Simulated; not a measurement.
Base system: Yb in the fcc (Cu type) structure (space group Fm-3m, No. 225; a = 5.0682 Å).

Structures relaxed with PBEsol, no spin-orbit coupling.

Base:

Simulated powder pattern, Cu Kα, λ = 1.54184 Å (kinematic, ideal powder, no thermal factors, no anomalous dispersion; the 8 strongest lines at most, above 2 %, up to 2θ = 90°):

| 2θ (°) | I/Imax (%) | hkl |
|---|---|---|
| 30.55 | 100 | (111) |
| 35.42 | 51 | (200) |
| 50.96 | 37 | (220) |
| 60.60 | 44 | (311) |
| 63.60 | 13 | (222) |
| 74.95 | 6.0 | (400) |
| 83.06 | 19 | (331) |
| 85.73 | 17 | (420) |

The change: cell and atoms relaxed at a pressure of 9 GPa.

**Question.** Where do the lines fall after the change?

**Answer.** 
Simulated powder pattern, Cu Kα, λ = 1.54184 Å (kinematic, ideal powder, no thermal factors, no anomalous dispersion; the 8 strongest lines at most, above 2 %, up to 2θ = 90°):

```json
[
 {"2θ (°)": "33.52", "I/Imax (%)": "100", "hkl": "(111)"},
 {"2θ (°)": "38.89", "I/Imax (%)": "51", "hkl": "(200)"},
 {"2θ (°)": "56.18", "I/Imax (%)": "35", "hkl": "(220)"},
 {"2θ (°)": "67.02", "I/Imax (%)": "42", "hkl": "(311)"},
 {"2θ (°)": "70.43", "I/Imax (%)": "12", "hkl": "(222)"},
 {"2θ (°)": "83.50", "I/Imax (%)": "5.8", "hkl": "(400)"}
]
```

The indices refer to the base's conventional cell; one index is shown for lines that coincide.

The state of the 4f shell was not checked for lower solutions. Load acts through the strain it causes; cell and atoms are relaxed under it. Whether these cells are dynamically stable was not tested. No other phases were tried under pressure. Starting moments died away, wholly or in part, for the base; another magnetic solution may exist. The final runs are not spin-polarised.
